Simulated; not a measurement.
RbBr: response to strain

The reference is RbBr in the rock salt structure (space group Fm-3m, No. 225; a = 6.8433 Å).

Strains are applied to the cell and any free atomic positions relax.

Computed with PBEsol (PAW; 420 eV plane waves; no spin-orbit coupling).

```csv
isotropic strain (%),band gap (eV)
-3,4.45
-2.5,?
-1.5,4.33
-0.5,4.26
0,4.22
0.5,4.19
1,4.16
2,4.09
3,4.03
```

Task: Fit E_g = E₀ + Dε (ε in %) to the rows shown and predict the withheld row.

Result: Least squares on the printed values gives E₀ = 4.23 eV, D = -69.7 meV per % of strain (largest residual 0.01 eV); this predicts 4.40 eV, and the run gives 4.41 eV, in agreement.

Whether these cells are dynamically stable was not tested.
